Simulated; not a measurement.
**Ga(As,N) alloys, zinc blende start, 16-atom cells**

Cells and atoms relaxed. Order is of the mixed sites (0 random, negative unlike neighbours favoured); cells of high symmetry are ordered arrangements. Sheared cells and those that changed their type are left out. Enthalpies are against end members in the zinc blende type. The zinc blende type need not be the stable form of GaN, so that mixing against the stable forms can cost more.

Level of theory: PBE (plane waves to 420 eV, PAW). Scalar-relativistic, without spin–orbit coupling; PBE gaps are too small against experiment.

```json
[
 {"site fractions": "(1) As 0.625, N 0.375", "space group": "R3m", "order in the first shell": "-0.07", "volume (Å³/atom)": "18.98", "mixing enthalpy (meV a site of the first mixed sublattice)": "…", "PBE gap (eV)": "0.00"},
 {"site fractions": "(2) As 0.750, N 0.250", "space group": "Amm2", "order in the first shell": "-0.11", "volume (Å³/atom)": "20.42", "mixing enthalpy (meV a site of the first mixed sublattice)": "443", "PBE gap (eV)": "0.00"},
 {"site fractions": "(3) As 0.750, N 0.250", "space group": "Amm2", "order in the first shell": "-0.11", "volume (Å³/atom)": "20.42", "mixing enthalpy (meV a site of the first mixed sublattice)": "443", "PBE gap (eV)": "0.00"},
 {"site fractions": "(4) As 0.875, N 0.125", "space group": "F-43m", "order in the first shell": "-0.14", "volume (Å³/atom)": "21.98", "mixing enthalpy (meV a site of the first mixed sublattice)": "243", "PBE gap (eV)": "0.00"},
 {"site fractions": "(5) As 0.875, N 0.125", "space group": "F-43m", "order in the first shell": "-0.14", "volume (Å³/atom)": "21.98", "mixing enthalpy (meV a site of the first mixed sublattice)": "243", "PBE gap (eV)": "0.00"}
]
```

Task: What belongs in the gaps?

Result: 
- (1) As 0.625, N 0.375, mixing enthalpy (meV a site of the first mixed sublattice): 589
